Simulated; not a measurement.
This concerns the energy of one form of GaP over another. The value is E(A) − E(B), in meV per atom.

A: GaP (wurtzite, P6₃mc), 4 atoms in the cell; this is a cell whose start was taken from, or built on, an entry of a structure database, and that this text hasn't matched to a measured one, k-point mesh 12×12×6 on the run's own vectors.
```
CELL_PARAMETERS angstrom
      3.88143     0.00000     0.00000
     -1.94071     3.36141     0.00000
      0.00000     0.00000     6.39635
ATOMIC_POSITIONS crystal
  Ga 0.66667 0.33333 0.49997
  Ga 0.33333 0.66667 0.99997
  P  0.66667 0.33333 0.87403
  P  0.33333 0.66667 0.37403
```

B: GaP (zinc blende, F-43m), 2 atoms in the cell, k-point mesh 10×10×10 on the run's own vectors.
```
GaP
1.0
    0.00000     2.75260     2.75260
    2.75260     0.00000     2.75260
    2.75260     2.75260     0.00000
Ga P
1 1
Direct
  0.00000   0.00000   0.00000
  0.75000   0.75000   0.75000
```

Plane-wave PAW calculations with the program, its default PAW set, cutoff 420 eV. The structures are at rest with PBE; other levels are single points on them. HSE06 runs on coarser k-point meshes, mended by the PBE difference between the two meshes. Neutral cells; Fermi-Dirac smearing of at most 0.05 eV in the solids, energies taken to zero width. The lattices are those relaxed with PBE, so at other levels the solids can be strained, which adds to the spread. A dispersion term (D3(BJ), or D4 for r2SCAN) was computed beside these levels and is taken off wherever the name lacks it. The PAW files were made for PBE and serve at the other functionals too. Space groups of crystals are read within 0.01 Å. Static lattices, no vibrational contributions.

Q: What value does HSE06 give?

A: 9 meV/atom for A less B, so GaP (zinc blende, F-43m) (B) lies lower.

Q: List the value at the remaining levels and say how far they part.

A: 
| Functional | value (meV/atom) | less HSE06 |
|---|---|---|
| PBE | 9 | 0 |

The levels shown span only 0 meV/atom, too little to tell them apart.
